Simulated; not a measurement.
An input for Hf-slab on WSe2 (a run towards one local minimum of the spacing) (WSe2 trigonal-prismatic (1H); facing atoms over hollows or bridges; layers strained to one cell):

Input:
```yaml
crystal:
  lattice:
    - [3.285476782, 0.0, 0.0]
    - [-1.642738391, 2.845306356, 0.0]
    - [0.0, 0.0, 31.76]
  atoms:
    - { symbol: Se, position: [0.666666667, 0.333333333, 0.294169737] }
    - { symbol: W, position: [0.333333333, 0.666666667, 0.346689399] }
    - { symbol: Se, position: [0.666666667, 0.333333333, 0.404391745] }
    - { symbol: Hf, position: [0.0, 0.0, 0.475490582] }
    - { symbol: Hf, position: [0.333333333, 0.666666667, 0.549177189] }
    - { symbol: Hf, position: [0.0, 0.0, 0.630155592] }
    - { symbol: Hf, position: [0.333333333, 0.666666667, 0.702948455] }
  symmetry: { detect: true }
basis:
  ecutwfc: 500
  ecutrho_ratio: 4
  xc_grid: 4
kpoints:
  mp_grid: { grid: [15, 15, 1] }
hamiltonian:
  xc: r2scan
  dispersion: none
  pseudopotentials: { kind: paw }
scf:
  n_extra_bands: 25
  occupations: { method: fermi_dirac, width: 0.05 }
  convergence: { dr2_threshold: 0.000000001 }
output:
  eigenvalues: true
efield:
  axis: 3
  dipole_correction: true
```

The numbers are results of r2SCAN (plane waves to 500 eV, PAW), not measurements. Scalar-relativistic, without spin–orbit coupling. Its k-point mesh 15×15×1, Fermi–Dirac width 0.05 eV. A dipole correction is on.

Q: What does the end of the output print (band table and long remarks left out, numbers rounded to eight decimals)?

A: 
```
SCF converged after 18 iterations
an eigenvalue changed by more than its tolerance at an iteration that met the thresholds in force, so the SCF went on 2 times, its first undamped step at …
Free energy (F): -84285.660637 eV
Harris-Foulkes:  -84285.660637 eV  (|F-HF|=7.86e-10)
Internal energy: -84285.612923 eV  (E = F + TS)
E sigma→0 (E₀):  -84285.636780 eV
Entropy (-TS):   -0.047714 eV (-6.816 meV/atom)
Fermi energy:    6.756011 eV
Dipole field:    D = -0.003642 V/Å  (p = -0.005976 e·Å, saw-weighted, corrected)
Work function:   Φ+ = 4.3613 eV   Φ− = 4.2456 eV
Levels:          The Fermi level and band energies are counted from a zero that moves with the ramp; work functions are not
--- Per-component energies (eV) ---
  E_band       = -2501.574868
  E_kinetic    = 2384.088103
  E_local      = -354512.697444  (includes V_loc(G=0)·N_el)
  E_nonlocal   = -6182.845846
  E_hartree    = 175703.269483
  E_xc         = -1577.282555
  E_vxc        = -1642.262341  (∫ρ·V_xc dr)
  E_paw        = -40251.877469  (= ΣΔE_a)
  E_vpaw       = 5963.572726  (= ΣTr[D̂ρ^β])
  E_aug_tail   = -0.000471  (compensation charges beyond the density's cutoff)
  E_vtau       = 81.741291  (kinetic-family band-sum trace: ∫τ·v_τ [+ j·A + Jᵃ·Aᵃ] dr)
  E_efield     = 0.000011  (sawtooth field / dipole correction)
  E_vefield    = 0.294868  (∫n·V_field dr)
  E_ewald      = 140154.564667
  E_core_change = -2.831402  (= ΣΔE_core)
  E_smearing   = -0.047714  (= −TS)
  E_closure    = 0.000000  (closes the sum)
  Σ components = -84285.660637   (vs F -84285.660637, Δ=0.00e0)
```

Cost: around 2.6 core-minutes (rough).
